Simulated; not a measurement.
Start from GaP in the zinc blende structure (space group F-43m, No. 216; a = 5.438 Å).

Calculations: PBEsol, no SOC.

One change was made to it. Results:

The shortest interatomic distance goes up by 0.155 Å (2.355 Å → 2.510 Å); the band gap becomes zero (base: 1.45 eV); the density decreases by 0.69 g/cm³ to 3.47 g/cm³.

Question: Which change produced these results?
A) P → S
B) P → Al
C) Ga → As

Answer: A, P → S. For comparison, the shortest interatomic distance in the other runs: Ga → As gives 2.494 Å; P → Al gives 2.527 Å.

Stability against distortions was not tested. As relaxed here, GaS, AsP and AlGa are hypothetical phases, not in the database extracts checked. All final runs are without spin polarisation. An odd electron count without spin: GaS.
